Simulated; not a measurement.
# Effect of pressure 10 GPa on NaCl

The reference is NaCl in the rock salt structure (space group Fm-3m, No. 225; a = 5.6015 Å).

One thing is altered: a hydrostatic pressure of 10 GPa.

Level of theory: PBEsol, PAW, cutoff 420 eV, no spin-orbit coupling. Γ-centred 10×10×10 mesh, Fermi–Dirac width 0.05 eV.

| quantity | base | changed | shift |
|---|---|---|---|
| volume per atom | 21.97 Å³ | 17.52 Å³ | -4.45 Å³ |
| density | 2.21 g/cm³ | 2.77 g/cm³ | +0.56 g/cm³ |
| lattice parameter a | 5.601 Å | 5.194 Å | -0.407 Å |
| enthalpy H = E + PV relative to the base's energy | – | +1.21 eV/atom | – |
| band gap | 5.01 eV | 6.03 eV | +1.02 eV |
| gap character | direct at Γ | direct at Γ | – |
| electron mass | 0.39 mₑ (at Γ) | 0.37 mₑ (at Γ) | – |
| hole mass (degenerate bands, along [100]) | 0.60, 2.7, 2.7 mₑ (at Γ) | 0.49, 2.1, 2.1 mₑ (at Γ) | – |
| valley order (the lowest conduction-band minima on the path, energy above the VBM, named in the base's zone) | Γ 5.01 eV; X along ⟨100⟩ 7.47 eV (the band at L is lower, 7.10 eV, but was not counted as a minimum) | Γ 6.03 eV; L along ⟨111⟩ 7.41 eV; X along ⟨100⟩ 7.46 eV | – |

Final structure:

```
NaCl
1.0
    0.00000     2.59715     2.59715
    2.59715     0.00000     2.59715
    2.59715     2.59715     0.00000
Na Cl
1 1
Direct
  0.00000   0.00000   0.00000
  0.50000   0.50000   0.50000
```

Load acts through the strain it causes; cell and atoms are relaxed under it. Masses are band curvatures over ±0.01 Å⁻¹ around the edge. Whether these cells are dynamically stable was not tested. No other phases were tried under pressure.
